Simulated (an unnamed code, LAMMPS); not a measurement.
## Amorphous carbon, 512 atoms, cooled at 50 K/ps under 10 GPa

Cell 16.60 × 16.60 × 16.60 Å, C512, 512 atoms. Prepared with Erhart-Albe potential (SiC_Erhart-Albe.tersoff) (LAMMPS): heated to 4700 K at 1.8 g/cm3, cooled to 500 K at 50 K/ps under 10 GPa, released and minimised. 

Calculation: PBE, support functions at accuracy medium on the grid of 420 eV (PAW; the unnamed code).

Basis: localised support functions (accuracy medium) on a full density matrix. k-points: zone centre alone; occupations: Fermi-Dirac, 0.050 eV; spin polarisation not allowed. No spin-orbit coupling.

The relaxation was stopped after a set number of steps, with force components up to 2.031 eV/Å left.

| Item | Result |
|---|---|
| energy over the perfect crystal(s), per atom | 0.668 eV/atom |
| electronic character of the cell | no gap resolved at this smearing |
| coordination (neighbours within 1.695 Å) | 2.5 % 2-fold, 87.5 % 3-fold, 10.0 % 4-fold |
| C-C bonds, mean ± spread | 1.481 ± 0.071 Å |
| bond angles, mean ± spread | 117.3° ± 10.8° |
| pressure | -7.14 GPa |
| cost of the final run | about 50 core-minutes (a rough figure), 18 SCF iterations, 11 GiB |
